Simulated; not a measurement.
This concerns the energy of configuration A over configuration B. The value is E(A) − E(B).

Cell A: a stack of composition HfGe2As4 on the in-plane vectors of As (R-3m) (0001), but not a cut of that crystal, 7 atoms, hexagonal cell of 3.78 Å (12.4 Å²), symmetry P-6m2, 10.2 Å thick under 16 Å of vacuum, so it may be strained; planes from bottom to top: As | Ge | As | Hf | As | Ge | As; foreign atoms: Hf bound to 6 As at 2.68 Å; two times Ge bound to 4 As at 2.42–2.46 Å; a model cell; spin state with PBE: run without spin, k-point mesh 9×9×1.
```xyz
7
Lattice="3.7837 0.0000 0.0000 -1.8919 3.2768 0.0000 0.0000 0.0000 25.7737" Properties=species:S:1:pos:R:3 pbc="T T T"
Hf     0.0000     2.1845    12.8869
As     1.8919     1.0923    14.4312
Ge     1.8919     1.0923    16.8509
As     0.0000     2.1845    17.9878
As     1.8919     1.0923    11.3426
Ge     1.8919     1.0923     8.9228
As     0.0000     2.1845     7.7859
```

Cell B: a stack of composition HfGe2As4 on the in-plane vectors of As (R-3m) (0001), but not a cut of that crystal, 7 atoms, hexagonal cell of 3.78 Å (12.4 Å²), symmetry P-6m2, 10.2 Å thick under 16 Å of vacuum, so it may be strained; planes from bottom to top: As | Ge | As | Hf | As | Ge | As; foreign atoms: Hf bound to 6 As at 2.67 Å; two times Ge bound to 4 As at 2.41–2.46 Å; a model cell; spin state with PBE: run without spin, k-point mesh 9×9×1.
```yaml
crystal:
  lattice:
    - [3.78374, 0.00000, 0.00000]
    - [-1.89187, 3.27682, 0.00000]
    - [0.00000, 0.00000, 25.77372]
  atoms:
    - { symbol: Hf, position: [0.33333, 0.66667, 0.50000] }
    - { symbol: As, position: [0.66667, 0.33333, 0.55976] }
    - { symbol: Ge, position: [0.66667, 0.33333, 0.65317] }
    - { symbol: As, position: [0.00000, 0.00000, 0.69696] }
    - { symbol: As, position: [0.66667, 0.33333, 0.44024] }
    - { symbol: Ge, position: [0.66667, 0.33333, 0.34683] }
    - { symbol: As, position: [0.00000, 0.00000, 0.30304] }
```

Plane-wave PAW calculations with the program, its default PAW set, cutoff 420 eV, 500 eV for r2SCAN. The structures are at rest with PBE+D3(BJ), within the held lattices; other levels are single points on them. HSE06 runs on coarser k-point meshes, mended by the PBE difference between the two meshes. Neutral cells; Fermi-Dirac smearing of at most 0.05 eV in the solids, energies taken to zero width. The lattices are those relaxed with PBE+D3(BJ) or held as stated, so at other levels the solids can be strained, which adds to the spread. A dispersion term (D3(BJ), or D4 for r2SCAN) was computed beside these levels and is taken off wherever the name lacks it. No zero-point or thermal terms. No structure search was made; lower ones may exist. Spin-orbit coupling is left out. No correction for cell size. The state moves with the level: A is free of partly filled levels with HSE06 but metallic or partly filled with PBE; B is free of partly filled levels with HSE06 but metallic or partly filled with PBE. Cell A has symmetry P-6m2 and got no random move, so less symmetric positions, which may lie lower, weren't tried. Cell B has symmetry P-6m2 and got no random move, so less symmetric positions, which may lie lower, weren't tried.

### Question
What value does r2SCAN give?

### Answer
0.04 eV for A less B, too close to call.

### Question
List the value at the remaining levels and say how far they part.

### Answer
```csv
Functional,value (eV),less r2SCAN
PBE,0.02,-0.02
PBE+D3(BJ),0.03,-0.01
r2SCAN+D4,0.04,0.00
HSE06,0.05,0.01
```

The levels span only 0.03 eV, too little to tell them apart.
